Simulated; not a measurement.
## Pressure series in ZnCu2SnS4

Take ZnCu₂SnS₄ (space group I-4, No. 82; a = 5.414 Å, c = 10.823 Å) as the base.

Cell and atoms are relaxed at each pressure.

Level of theory: r2SCAN/PAW, no SOC, earlier PAW set.

| pressure (GPa) | band gap (eV) |
|---|---|
| 0 | 0.47 |
| 0.3 | 0.49 |
| 0.7 | 0.50 |
| 1.5 | ? |
| 3 | 0.58 |
| 5 | 0.65 |
| 7.5 | 0.73 |

**Question.** Fit E_g = E₀ + αP + βP² to the rows shown and predict the withheld row.

**Answer.** Least squares on the printed values gives E₀ = 0.47 eV, α = 36.9 meV/GPa, β = -0.37 meV/GPa² (largest residual 0.00 eV); this predicts 0.53 eV, and the run gives 0.53 eV, in agreement.

Load acts through the strain it causes; cell and atoms are relaxed under it. Stability against distortions was not tested. Competing high-pressure phases were not computed. The final runs are not spin-polarised.
